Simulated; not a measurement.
Adsorption energy and surface dipole of H on the 1x1 (10-10) surface of wurtzite GaN (cut with top plane Ga + N), one in a 2x1 cell, started at the site 'top Ga #2', worked from the runs' numbers; total energies count from the potentials' own zero.

Host crystal: wurtzite GaN, with a band gap (PBE, scalar-relativistic without spin-orbit coupling).

The numbers are results of PBE (plane waves to 420 eV, PAW), not measurements.

Model: 33-atom slab, 9.3 Å thick at the start under the adsorbate (thin: gaps and levels are the slab's own), 3x4x1 mesh, Fermi-Dirac 0.01 eV, dipole correction, 16 atoms held, the rest relaxed; held to the start's symmetry, so lower structures may exist; spin-polarised, ending with about 1.0 μB a cell; orders that need a larger cell were not tried, no spin-orbit, no U, no dispersion correction. H left its starting site: it moved 2.6 Å sideways and ended bridging two Ga atoms, 1.98 Å from each, so the results belong to that place and not to the top site. It is one chosen start, not shown to be the lowest state of the adsorbate.

```json
[
 {"quantity": "slab with the adsorbate", "value": "-66694.230 eV"},
 {"quantity": "clean slab, same cell and mesh", "value": "-66680.136 eV"},
 {"quantity": "reference, ½ H2(g)", "value": "-15.872 eV"},
 {"quantity": "area of the cell", "value": "33.75 Å²"},
 {"quantity": "change of the step from the bottom to the top vacuum level", "value": "0.190 eV"}
]
```

Question: What is the adsorption energy against this reference?

Answer: E(slab + adsorbate) − E(slab) − E(reference) = 1.78 eV, so in this state the adsorbate is less stable than in the reference, at a coverage of 2.96 a nm².

Question: What dipole does adsorption add to the slab along the outward normal (Helmholtz relation, ε₀ = 0.005526 e/(V·Å))?

Answer: p = −ε₀·A·ΔV = -0.035 e·Å = -0.17 D; its negative end points to the vacuum, which raises the vacuum level.
